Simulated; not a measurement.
Subject: the reaction energy. Reaction: 1/2 Zn (hcp) + 1/2 Cu (fcc) → 1/2 ZnCu (CsCl type). The sign is products less reactants.

ZnCu (CsCl type, Pm-3m), 54 atoms in the cell, a perfect crystal, the 3×3×3 repeat of the relaxed cubic cell with a = 2.964 Å; spin state with PBE: run without spin, k-point mesh 4×4×4 on the run's own vectors.

Zn (hcp, P6₃/mmc), 2 atoms in the cell, k-point mesh 30×30×12 on the run's own vectors. Conventional cell: a = b = 2.647 Å, c = 5.019 Å, α = β = 90.00°, γ = 120.00°.

Cu (fcc, Fm-3m), 1 atom in the cell; spin state with PBE: run without spin, k-point mesh 28×28×28 on the run's own vectors. Conventional cell: a = b = c = 3.630 Å, α = β = γ = 90.00°.

Computed with an electronic-structure code (plane waves, PAW), the program's default PAW set, cutoff 420 eV, 500 eV for r2SCAN. The structures are at rest with PBE; other levels are single points on them. Neutral cells; Fermi-Dirac smearing of at most 0.10 eV in the solids, energies taken to zero width. The lattices are those relaxed with PBE, so at other levels the solids can be strained, which adds to the spread. A dispersion term (D3(BJ), or D4 for r2SCAN) was computed beside these levels and is taken off wherever the name lacks it. Nuclei at rest; no vibrational terms. Cells are local rest points, mostly with their start's symmetry.

Problem. Estimate the value that r2SCAN returns for this input.

Solution. -0.11 eV, for 1/2 Zn (hcp) + 1/2 Cu (fcc) → 1/2 ZnCu (CsCl type).

Problem. How does the value move with the functional?

Solution. 
| Level | value (eV) | less r2SCAN |
|---|---|---|
| PBE | -0.09 | 0.02 |

The two levels differ by 0.02 eV, and r2SCAN gives the more negative value.

The program is a code for electronic structure.
